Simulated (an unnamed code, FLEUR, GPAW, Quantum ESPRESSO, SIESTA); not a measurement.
## Code comparison for CdSe (P6_3mc, 4 atoms in the cell)

Self-consistent single point.

```
CdSe
1.0
    4.32827     0.00000     0.00000
   -2.16414     3.74839     0.00000
    0.00000     0.00000     7.06077
Cd Se
2 2
Direct
  0.66667   0.33333   0.49995
  0.33333   0.66667   0.99995
  0.66667   0.33333   0.87591
  0.33333   0.66667   0.37591
```

Shared settings, as the unnamed code writes them: kpoints.mp_grid.grid = 1 1 1; scf.occupations.method = fermi_dirac; scf.occupations.width = 0.0007 Ry. Potentials and cutoffs stand in the table.

```tsv
code	model	pressure (GPa)	largest force (eV/Å)	cutoff
unnamed code	PBE, default PAW files	19.98	1.962	default
GPAW	PBE, GPAW PAW datasets PBE (gpaw-data 1.0.1)	20.05	1.999	600 eV
Quantum ESPRESSO	PBE, GBRV 1.5 ultrasoft (PBE) pseudopotentials	21.02	2.058	40 Ry
SIESTA	GGA PBE, numerical atomic orbitals DZP, PseudoDojo PBE standard norm-conserving potentials (rewritten from UPF to PSML)	18.73	1.852	grid 300 Ry
FLEUR	PBE, all-electron FLAPW (FLEUR), scalar-relativistic valence	–	1.957	Kmax 4.3 1/bohr
```

A dash marks a value that a program does not give, or that is left out as unsure.

The spread over the programs that give each value: pressure within 2.29 GPa; largest force within 0.206 eV/Å.

SIESTA uses small atom-centred bases, whose incompleteness enters pressures, forces and empty levels differently from a plane-wave cutoff. FLEUR treats all electrons, but the usual bases taken here (sphere radii, linearisation, local orbitals, empty states) were not tested for convergence, so the values are no reference for the others. The unnamed code's pressure is given at a fixed set of plane waves, as the other plane-wave codes print theirs; with its correction for the finite basis it is 20.01 GPa. In the pressure, SIESTA (by 1.32) lies more than 1 GPa from the median of the plane-wave programs. In the force vectors, SIESTA (by 0.166) lies more than 0.08 eV/Å from the median of the plane-wave programs.

On the base mesh (5 5 3) the same programs gave: the unnamed code pressure 1.86 GPa; Quantum ESPRESSO pressure 1.91 GPa; GPAW pressure 1.67 GPa; SIESTA pressure 1.08 GPa.

The values differ from the base mesh's, so the mesh still matters here: the table compares the programs at equal settings.

The starting cell comes from a database of computed structures (which also holds hypothetical and non-ambient phases and stackings), without a prior relaxation at this level. Its lattice was rescaled by a random factor within 2.5 % of one.

Left out of this page: CP2K (on another mesh).

Keys are those of the unnamed code.
